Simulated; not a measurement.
Base system: MgO in the rock salt structure (space group Fm-3m, No. 225; a = 4.215 Å). Axes: x, y, z lie along the cube axes.

All numbers come from an electronic-structure code, PBEsol, PAW, cutoff 420 eV, scalar-relativistic without spin-orbit coupling, earlier PAW set.

A first run, uniaxial strain ε_xx = −0.69 %, gives secant values C11 ≈ 310 GPa and C12 ≈ 91 GPa from its stress. A second run applies isotropic strain −1.36 %.

Question: What does linear elasticity predict for the bulk modulus −ΔP/(ΔV/V₀) in the second run, and what does the run give?

Answer: Linear elasticity: (C11 + 2 C12)/3 = 160 GPa. The run gives 170 GPa; any difference comes from nonlinear terms at these strains and numerical noise.

Whether these cells are dynamically stable was not tested.
